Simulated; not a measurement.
The parent structure is BaAg2GeS4 (space group I-42m, No. 121).

```xyz
8
Lattice="-3.3632 3.3632 4.0252 3.3632 -3.3632 4.0252 3.3632 3.3632 -4.0252" Properties=species:S:1:pos:R:3 pbc="T T T"
Ge     0.0000     0.0000     4.0252
Ag     0.0000     3.3632     2.0126
Ag     3.3632     0.0000     2.0126
S      1.2898     1.2898     2.7532
S      1.2898    -1.2898     5.2972
S      2.0734     2.0734    -1.2720
S     -1.2898     1.2898     5.2972
Ba     0.0000     0.0000     0.0000
```

Cartesian axes are those of the cell as printed.

Calculations: PBEsol, PAW, 420 eV (without spin-orbit coupling).

Now apply this change: the cell is scaled by 0.9700 in all directions; the atoms relax in the strained cell.

Problem. Predict the stress tensor and what it implies for the stiffness.

Solution. Stress of the strained cell less that of the base (GPa, compression positive):
```
   7.70    0.00    0.00
   0.00    7.70    0.00
   0.00    0.00    4.94
```

Then B = −ΔP/(ΔV/V₀) with ΔV/V₀ = -0.0873 gives secant stiffness values (nonlinear terms included at this strain): B (at held cell shape, above the free-shape value) ≈ 78 GPa.

As a check, the harmonic strain energy −½ V₀ Δσ:ε is 43 meV/atom; the computed energy rise is 38 meV/atom.

Whether these cells are dynamically stable was not tested.
